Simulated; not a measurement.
Results of PBE (PAW) for Al3Pt2 (P-3m1, No. 164; cell taken from a computed entry).

Settings: plane-wave cutoff 500 eV, scalar-relativistic PAW data made under PBE.

Computed at the level's own relaxed cell.

Task: Give the computed equilibrium volume per atom, lattice constant a and lattice parameter c.

Result: 
- equilibrium volume per atom: 16.30 Å³/atom
- lattice constant a: 4.240 Å
- lattice parameter c: 5.236 Å

Note: the relaxation could not lower the start's symmetry, so the cell can be a saddle point above a distorted one.

Spin–orbit coupling is not included.

Computing time: around 6 core-minutes (rough).
